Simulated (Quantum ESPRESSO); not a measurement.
Output of a Quantum ESPRESSO run (abridged):

```
     Message from routine setup:
     using ibrav=0 with symmetry is DISCOURAGED, use correct ibrav instead
     G-vector sticks info
     --------------------
     sticks:   dense  smooth     PW     G-vecs:    dense   smooth      PW
     Sum         761     601    185                27117    19407    3187

     bravais-lattice index     =            0
     lattice parameter (alat)  =       6.9138  a.u.
     unit-cell volume          =     569.6227 (a.u.)^3
     number of atoms/cell      =            6
     number of atomic types    =            3
     number of electrons       =        40.00
     number of Kohn-Sham states=           24
     kinetic-energy cutoff     =      40.0000  Ry
     charge density cutoff     =     200.0000  Ry
     scf convergence threshold =      1.0E-10
     mixing beta               =       0.7000
     number of iterations used =            8  plain     mixing
     Exchange-correlation= SLA  PW   PSX  PSC
                           (   1   4  10   8   0   0   0)

     crystal axes: (cart. coord. in units of alat)
               a(1) = (   1.000000   0.000000   0.000000 )
               a(2) = (   0.000000   1.000000   0.000000 )
               a(3) = (   0.000000   0.000000   1.723637 )

     reciprocal axes: (cart. coord. in units 2 pi/alat)
               b(1) = (  1.000000  0.000000  0.000000 )
               b(2) = (  0.000000  1.000000  0.000000 )
               b(3) = (  0.000000  0.000000  0.580168 )

     ./rb_pbesol_v1.uspp.F.UPF
     Pseudo is Ultrasoft + core correction, Zval =  9.0
     Using radial grid of  881 points,  6 beta functions with:
     Q(r) pseudized with  8 coefficients,  rinner =    1.900   1.900   1.900
                                                       1.900   1.900

     ./al_pbesol_v1.uspp.F.UPF
     Pseudo is Ultrasoft + core correction, Zval =  3.0
     Using radial grid of  893 points,  3 beta functions with:
     Q(r) pseudized with  8 coefficients,  rinner =    0.900   0.900   0.900
                                                       0.900   0.900

     ./f_pbesol_v1.4.uspp.F.UPF
     Pseudo is Ultrasoft, Zval =  7.0
     Using radial grid of  799 points,  4 beta functions with:
     Q(r) pseudized with  8 coefficients,  rinner =    0.950   0.950   0.950

     atomic species   valence    mass     pseudopotential
     Rb                9.00    85.46780     Rb( 1.00)
     Al                3.00    26.98150     Al( 1.00)
     F                 7.00    18.99840     F ( 1.00)

     16 Sym. Ops., with inversion, found

   Cartesian axes

     site n.     atom                  positions (alat units)
         1        Rb     tau(   1) = (   0.5000000   0.5000000   0.8618187  )
         2        Al     tau(   2) = (   0.0000000   0.0000000   0.0000000  )
         3        F      tau(   3) = (   0.5000000   0.0000000   0.0000000  )
         4        F      tau(   4) = (   0.0000000   0.5000000   0.0000000  )
         5        F      tau(   5) = (   0.0000000   0.0000000   0.4774476  )
         6        F      tau(   6) = (   0.0000000   0.0000000   1.2461899  )

     number of k points=    45  Marzari-Vanderbilt smearing, width (Ry)=  0.0073
                       cart. coord. in units 2pi/alat
        k(    1) = (   0.0000000   0.0000000   0.0000000), wk =   0.0049383
        k(    2) = (   0.0000000   0.0000000   0.1160337), wk =   0.0098765
        k(    3) = (   0.0000000   0.0000000   0.2320674), wk =   0.0098765
   [... 42 lines left out ...]

     Dense  grid:    27117 G-vectors     FFT dimensions: (  32,  32,  54)

     Smooth grid:    19407 G-vectors     FFT dimensions: (  27,  27,  48)

     Initial potential from superposition of free atoms

     starting charge      39.4919, renormalised to      40.0000

     negative rho (up, down):  6.666E-02 0.000E+00

     Self-consistent Calculation

     iteration #  1     ecut=    40.00 Ry     beta= 0.70
     Davidson diagonalization with overlap
     ethr =  1.00E-02,  avg # of iterations =  2.2

     Threshold (ethr) on eigenvalues was too large:
     Diagonalizing with lowered threshold

     Davidson diagonalization with overlap
     ethr =  8.32E-04,  avg # of iterations =  1.0

     negative rho (up, down):  6.559E-02 0.000E+00

     total energy              =    -254.55385192 Ry
     estimated scf accuracy    <       0.32314332 Ry

     iteration #  2     ecut=    40.00 Ry     beta= 0.70
     Davidson diagonalization with overlap
     ethr =  8.08E-04,  avg # of iterations =  2.4

     negative rho (up, down):  6.621E-02 0.000E+00

     total energy              =    -254.63586960 Ry
     estimated scf accuracy    <       0.23194301 Ry

     iteration #  3     ecut=    40.00 Ry     beta= 0.70
     Davidson diagonalization with overlap
     ethr =  5.80E-04,  avg # of iterations =  2.0

     negative rho (up, down):  6.659E-02 0.000E+00

     total energy              =    -254.68108418 Ry
     estimated scf accuracy    <       0.00336654 Ry

   [... 5 blocks of this kind left out ...]

     iteration #  9     ecut=    40.00 Ry     beta= 0.70
     Davidson diagonalization with overlap
     ethr =  1.75E-11,  avg # of iterations =  3.0

     negative rho (up, down):  6.650E-02 0.000E+00

     total energy              =    -254.68209808 Ry
     estimated scf accuracy    <          1.2E-09 Ry

     iteration # 10     ecut=    40.00 Ry     beta= 0.70
     Davidson diagonalization with overlap
     ethr =  2.95E-12,  avg # of iterations =  2.0

     negative rho (up, down):  6.650E-02 0.000E+00

     End of self-consistent calculation

          k = 0.0000 0.0000 0.0000 (  2415 PWs)   bands (ev):

   -20.8636 -19.6415 -18.4306 -17.8516 -17.6766  -4.9069  -4.5986  -4.5986
    -2.7230  -2.7230  -1.1803  -0.9143   0.6016   0.7722   0.7722   0.9683
     0.9683   1.1963   1.4142   1.4142   8.8718  10.7802  11.5880  13.4055

          k = 0.0000 0.0000 0.1160 (  2408 PWs)   bands (ev):

   -20.8606 -19.6472 -18.4306 -17.8623 -17.6630  -4.9026  -4.5951  -4.5951
    -2.7317  -2.7317  -1.3558  -0.6365   0.6003   0.7722   0.7722   0.9888
     0.9888   1.0350   1.4009   1.4009   9.1620  10.8117  11.5172  12.8216

   [... 43 blocks of this kind left out ...]

     the Fermi energy is     5.6150 ev

!    total energy              =    -254.68209808 Ry
     estimated scf accuracy    <          2.1E-11 Ry
     smearing contrib. (-TS)   =       0.00000000 Ry
     internal energy E=F+TS    =    -254.68209808 Ry

     The total energy is F=E-TS. E is the sum of the following terms:
     one-electron contribution =    -117.11956225 Ry
     hartree contribution      =      81.19406715 Ry
     xc contribution           =     -54.57644124 Ry
     ewald contribution        =    -164.18016175 Ry

     convergence has been achieved in  10 iterations

     negative rho (up, down):  6.650E-02 0.000E+00

     Forces acting on atoms (cartesian axes, Ry/au):

     atom    1 type  1   force =     0.00000000    0.00000000    0.00000000
     atom    2 type  2   force =     0.00000000    0.00000000    0.00000000
     atom    3 type  3   force =     0.00000000    0.00000000    0.00000000
     atom    4 type  3   force =     0.00000000    0.00000000    0.00000000
     atom    5 type  3   force =     0.00000000    0.00000000    0.02479641
     atom    6 type  3   force =     0.00000000    0.00000000   -0.02479641

     Total force =     0.035067     Total SCF correction =     0.000008

     negative rho (up, down):  6.650E-02 0.000E+00
          total   stress  (Ry/bohr**3)                   (kbar)     P=       13.60
   0.00004452   0.00000000   0.00000000            6.55        0.00        0.00
   0.00000000   0.00004452   0.00000000            0.00        6.55        0.00
   0.00000000   0.00000000   0.00018827            0.00        0.00       27.70

   JOB DONE.
```

Problem. Reconstruct the input of this run.

Solution. Other spellings and defaults could give the same log, and not every line can be read from it. The input that was run (DFT, PBEsol, plane waves, GBRV 1.5 ultrasoft (PBESOL) pseudopotentials):

```fortran
&control
    calculation = 'scf'
    outdir = './tmp/'
    pseudo_dir = './'
    tprnfor = .true.
    tstress = .true.
/
&system
    ibrav = 0
    celldm(1) = 6.9137519996
    nat = 6
    ntyp = 3
    ecutwfc = 40
    ecutrho = 200
    occupations = 'smearing'
    smearing = 'marzari-vanderbilt'
    degauss = 0.0073499
/
&electrons
    conv_thr = 1.0d-10
/
ATOMIC_SPECIES
Rb    85.4678  rb_pbesol_v1.uspp.F.UPF
Al    26.9815  al_pbesol_v1.uspp.F.UPF
F     18.9984  f_pbesol_v1.4.uspp.F.UPF
ATOMIC_POSITIONS angstrom
Rb    1.8293000000    1.8293000000    3.1530500000
Al    0.0000000000    0.0000000000    0.0000000000
F     1.8293000000    0.0000000000    0.0000000000
F     0.0000000000    1.8293000000    0.0000000000
F     0.0000000000    0.0000000000    1.7467897000
F     0.0000000000    0.0000000000    4.5593103000
K_POINTS automatic
9 9 5  0 0 0
CELL_PARAMETERS alat
   1.0000000000     0.0000000000     0.0000000000
   0.0000000000     1.0000000000     0.0000000000
   0.0000000000     0.0000000000     1.7236374569
```

The starting cell comes from a database of published, mostly measured structures (it also holds non-ambient and calculated ones), without a prior relaxation at this level.
